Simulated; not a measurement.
Start from SiS₂ (space group Ibam, No. 72; a = 5.803 Å, b = 9.892 Å, c = 5.546 Å; made of chains).

All numbers come from an electronic-structure code, r2SCAN, PAW, cutoff 500 eV, no spin-orbit coupling.

Before the change:

The shortest interatomic distance is 213.4 pm. The width of the top valence band is 0.83 eV and the smallest direct gap comes out as 3.61 eV. The gap character is indirect, Σ₀–Γ (22 % along) → k = (3/8, 3/8, -3/8) in the run's primitive reciprocal basis.

The change: a hydrostatic pressure of 0.7 GPa.

Q: What happens to the shortest interatomic distance?

A: The shortest interatomic distance falls by 0.3 pm, from 213.4 pm to 213.1 pm.

Q: Predict the new width of the top valence band.

A: The width of the top valence band increases by 0.05 eV (0.83 eV → 0.88 eV).

Q: What happens to the smallest direct gap?

A: The smallest direct gap drops by 0.104 eV (3.61 eV → 3.50 eV).

Load acts through the strain it causes; cell and atoms are relaxed under it. Stability against distortions was not tested. No dispersion term is included, though the crystal is made of layers, chains or molecules, so its spacings can come out too wide.
